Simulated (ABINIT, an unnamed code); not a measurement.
An ABINIT input for a self-consistent single point of MnI₂ (P-3m1, 3 atoms in the cell) (DFT, LDA (PW92), plane waves, norm-conserving pseudopotentials (PseudoDojo nc-sr-04 LDA standard)):

```
# MnI2, PseudoDojo nc-sr-04 LDA standard
pp_dirpath "./"
pseudos "Mn.upf, I.upf"
acell 3*1.0
rprim
         7.8774743347    0.0000000450    0.0000000000
        -3.9387372063    6.8220928690    0.0000000000
         0.0000000000    0.0000000000   13.5043608318
natom 3
ntypat 2
znucl 25 53
typat 1 2 2
xred
         0.0000000000    0.0000000000    0.0000000000
         0.3333333333    0.6666666667    0.2308900000
         0.6666666667    0.3333333333    0.7691100000
ecut 48
nsppol 2
spinat
      0 0 4
      0 0 0
      0 0 0
occopt 3
tsmear 0.00183747
nband 23
kptopt 1
ngkpt 5 5 3
nshiftk 1
shiftk 0 0 0
nstep 100
tolvrs 1.0e-11
prtwf 0
prtden 0
```

Task: Give the unnamed-code input for the same structure, mesh, smearing and functional.

Result: This is the input that was run; spellings and numerical settings could be chosen otherwise.

Unnamed-code input:
```yaml
# MnI2
crystal:
  lattice:
    - [4.168580, 0.000000, 0.000000]
    - [-2.084290, 3.610096, 0.000000]
    - [0.000000, 0.000000, 7.146200]
  atoms:
    - { symbol: Mn, position: [0.000000, 0.000000, 0.000000], spin: 4.0 }
    - { symbol: I, position: [0.333333, 0.666667, 0.230890] }
    - { symbol: I, position: [0.666667, 0.333333, 0.769110] }
kpoints:
  mp_grid: { grid: [5, 5, 3] }
hamiltonian:
  xc: lda
  pseudopotentials: { paw: { folder: ./paw }, kind: paw }
magnetization:
  spin_polarized: true
scf:
  occupations: { method: fermi_dirac, width: 0.05 }
output:
  forces: true
  eigenvalues: true
  stress: true
```

Basis, cutoffs, solver keys and any potentials are the target program's own. This input uses DFT, LDA (PW92), plane waves, PAW files made with PBE. LDA parametrisations can differ slightly between programs.

The starting cell comes from a database of computed structures (which also holds hypothetical and non-ambient phases and stackings), without a prior relaxation at this level.
